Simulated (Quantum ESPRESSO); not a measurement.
Quantum ESPRESSO is run on LaAlO₃ (Pm-3m, 5 atoms in the cell), and the run fails. The aim is a self-consistent single point with DFT, PBE, plane waves, PseudoDojo standard norm-conserving (PBE) pseudopotentials.

The input file:

```fortran
&CONTROL
 calculation = 'scf',
 prefix = 'scf',
 outdir = './out',
 pseudo_dir = './',
 tprnfor = .true.,
 tstress = .true.,
/
&SYSTEM
 ibrav = 0,
 nat = 5,
 ntyp = 3,
 ecutwfc = 110,
 occupations = 'fixed',
 nbnd = 22,
&ELECTRONS
 conv_thr = 1.0d-10,
/
ATOMIC_SPECIES
La   138.9055  La.upf
Al    26.9815  Al.upf
O     15.9990  O.upf
ATOMIC_POSITIONS {crystal}
La    0.5000000000    0.5000000000    0.5000000000
Al    0.0000000000    0.0000000000    0.0000000000
O     0.0000000000    0.5000000000    0.0000000000
O     0.5000000000    0.0000000000    0.0000000000
O     0.0000000000    0.0000000000    0.5000000000
K_POINTS {automatic}
6 6 6  0 0 0
CELL_PARAMETERS {bohr}
   7.3024365381     0.0000000000     0.0000000000
   0.0000000000     7.3024365381     0.0000000000
   0.0000000000     0.0000000000     7.3024365381
```

The program printed (abridged):

```
     This program is part of the open-source Quantum ESPRESSO suite
     for quantum simulation of materials; please cite

 %%%%%%%%%%%%%%%%%%%%%%%%%%%%%%%%%%%%%%%%%%%%%%%%%%%%%%%%%%%%%%%%%%%%%%%%%%%%%%
     Error in routine  read_namelists (1):
      bad line in namelist &system: "&ELECTRONS" (error could be in the previous line)
 %%%%%%%%%%%%%%%%%%%%%%%%%%%%%%%%%%%%%%%%%%%%%%%%%%%%%%%%%%%%%%%%%%%%%%%%%%%%%%

     stopping ...
```

**Question.** Read the log: what does the program object to, and what is the fix?

**Answer.** The fault is a namelist without its closing slash. The reader runs on into the next namelist. To fix it, close the namelist. The program stopped before any SCF iteration.

The sound input it was made from differs as follows (other fixes are possible):
```diff
+/
```

With that input, the run converged in 12 iterations: free energy E − TS -2378.2471 eV; top of the valence band (on the code's own zero) 10.74 eV; gap on the k-point mesh 3.43 eV; pressure -7.82 GPa (DFT, PBE, plane waves, PseudoDojo standard norm-conserving (PBE) pseudopotentials).

On the sound input: the starting cell comes from a database of computed structures (which also holds hypothetical and non-ambient phases and stackings), without a prior relaxation at this level. Its lattice was rescaled by a random factor within 2.5 % of one. With a pressure of about -8 GPa the cell is away from its equilibrium volume at this level.
